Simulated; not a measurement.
The parent structure is TaN in the rock salt structure (space group Fm-3m, No. 225; a = 4.3756 Å).

One thing is altered: every N is replaced by Sb, then cell and atoms are relaxed.

Levels (PAW): PBEsol (420 eV, no spin-orbit coupling); PBEsol+SOC (420 eV, spin-orbit coupling included).

The geometry is relaxed with PBEsol.

- PBEsol pressure: 0.0 GPa

With PBEsol+SOC at the same geometry, the pressure goes from zero to 0.2 GPa.

Single points use the geometry relaxed with PBEsol. The spin-orbit shifts are approximate. Stability against distortions was not tested. As relaxed here, TaSb is a hypothetical phase, not in the database extracts checked. The runs without spin-orbit coupling are not spin-polarised. Magnetic order was not tried. This is not the structure that TaN has at room temperature and ambient pressure.
